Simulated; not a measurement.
**Element substitutions in Rh**

The reference is Rh in the fcc (Cu type) structure (space group Fm-3m, No. 225; a = 3.7802 Å).

Each row replaces one element on all its sites; cell and atoms are relaxed.

Calculations: plane-wave PAW DFT at the PBEsol level (unnamed code 420 eV), scalar-relativistic without spin-orbit coupling, earlier PAW set.

Candidates:
(a) Rh → Ag
(b) Rh → P
(c) Rh → C

Base values:

* **Volume per atom**: 13.50 Å³

**Question.** Order them by volume per atom, highest first.

**Answer.** (a) Rh → Ag (16.67 Å³), (b) Rh → P (13.98 Å³), (c) Rh → C (7.00 Å³)

No phonon test of stability was made. As relaxed here, P and C are hypothetical phases, not in the database extracts checked. The final runs are not spin-polarised.
